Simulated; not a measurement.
Cubic perovskite RbZnF3, treated with BLYP (plane waves, PAW).

Settings: plane-wave cutoff 520 eV, 8×8×8 k mesh, Fermi–Dirac smearing 0.01 eV, scalar-relativistic PAW data made under PBE.

The volume scan:

```csv
V (Å³/atom),E − E_lowest (meV/atom),P (GPa)
14.213,12.33,4.61
14.515,5.27,2.90
14.818,1.27,1.37
15.120,0.00,0.01
15.422,1.15,-1.21
15.725,4.47,-2.29
16.027,9.71,-3.25
```

Problem. Estimate the bulk modulus from the pressures at 14.818 and 15.422 Å³/atom, and compare it with a fit to all energies.

Solution. B = −V dP/dV. Between V = 14.818 and 15.422 Å³/atom, dP/dV = (-1.21 − (1.37))/(15.422 − 14.818) = -4.27 GPa per Å³/atom; at the midpoint 15.120 Å³/atom this gives B ≈ 64.6 GPa. The third-order Birch–Murnaghan fit gives V0 = 15.122 Å³/atom, B0 = 64.2 GPa, B′ = 4.8, which lies within 1 % of that estimate.

Measured, for comparison: equilibrium volume per atom 14.01 Å³/atom (temperature not stated, no zero-point or thermal correction; as tabulated in Moreira and Dias (2007), arXiv:cond-mat/0703451). Computed (rounded) less measured: equilibrium volume per atom +7.9 %.

Note: the volume lies 8 % above that of the published cell.

Computed values are for the static lattice.

Computing time: very roughly 50 core-seconds.
